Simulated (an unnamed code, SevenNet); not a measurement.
CsCl-type CuZn, formation enthalpy

Reference value: -0.124 eV/atom (measured, temperature not stated, no zero-point or thermal correction; as tabulated in Nepal et al. (2020), arXiv:2007.11150).

```json
[
 {"level (code)": "SevenNet-0", "value (eV/atom)": "-0.084"},
 {"level (code)": "LDA (unnamed code)", "value (eV/atom)": "-0.106"},
 {"level (code)": "PBE (unnamed code)", "value (eV/atom)": "?"},
 {"level (code)": "PBEsol (unnamed code)", "value (eV/atom)": "-0.103"},
 {"level (code)": "PBE-D3(BJ) (unnamed code)", "value (eV/atom)": "-0.098"},
 {"level (code)": "PBEsol-D3(BJ) (unnamed code)", "value (eV/atom)": "-0.107"},
 {"level (code)": "rVV10 (unnamed code)", "value (eV/atom)": "-0.083"},
 {"level (code)": "r²SCAN (unnamed code)", "value (eV/atom)": "-0.108"},
 {"level (code)": "B3LYP (VWN-RPA form) (unnamed code)", "value (eV/atom)": "-0.069"},
 {"level (code)": "HSE06 (unnamed code)", "value (eV/atom)": "-0.135"},
 {"level (code)": "PBE0 (unnamed code)", "value (eV/atom)": "-0.118"},
 {"level (code)": "Hartree–Fock (unnamed code)", "value (eV/atom)": "-0.051"}
]
```

**Question.** What belongs in the gap?

**Answer.** 
- PBE (unnamed code), value (eV/atom): -0.091

Differences against the reference: SevenNet-0 +0.040 eV/atom, LDA +0.018 eV/atom, PBE +0.033 eV/atom, PBEsol +0.021 eV/atom, PBE-D3(BJ) +0.026 eV/atom, PBEsol-D3(BJ) +0.017 eV/atom, rVV10 +0.041 eV/atom, r²SCAN +0.016 eV/atom, B3LYP (VWN-RPA form) +0.055 eV/atom, HSE06 -0.011 eV/atom, PBE0 +0.006 eV/atom, Hartree–Fock +0.073 eV/atom.

Once the reference is moved by up to 0.050 eV/atom (a margin picked here for doubts on the reference and the settings, and for temperature and zero-point motion) and values within 0.010 eV/atom count as equal, the nearest can be PBE0 (+0.006 eV/atom), HSE06 (-0.011 eV/atom), r²SCAN (+0.016 eV/atom), PBEsol-D3(BJ) (+0.017 eV/atom), LDA (+0.018 eV/atom), PBEsol (+0.021 eV/atom), PBE-D3(BJ) (+0.026 eV/atom), PBE (+0.033 eV/atom), SevenNet-0 (+0.040 eV/atom), rVV10 (+0.041 eV/atom) or B3LYP (VWN-RPA form) (+0.055 eV/atom).

The measured value isn't corrected to a static lattice, so vibrations enter the comparison.  B3LYP (VWN-RPA form), PBE0, Hartree–Fock: the run has no spin polarisation, so it can have missed a magnetic state. HSE06: exact exchange on metals is sensitive to the k mesh and can open a false gap. HSE06: the alloy's energy comes from a relaxation and the elements' from separate single-point runs, so part of the distance from PBE0 may be numerical. HSE06: the run warned that the count of filled bands differs between k points. Hartree–Fock: the cell is over a tenth larger than the published one: the level's own overestimate first of all, though another phase or state, or a fault of the published cell, is possible. Hartree–Fock: an element that serves as reference has a cell well above its measured volume. Each level is taken at its own relaxed cell. Cutoffs and k meshes differ between the levels. The unnamed code's density-functional and Hartree–Fock values are scalar-relativistic unless marked +SOC, with PAW data made under PBE.

Machine-learned potentials (SevenNet-0) are trained on DFT data: a solid inside that data is no test of them.

Differences are worked out from the printed values.
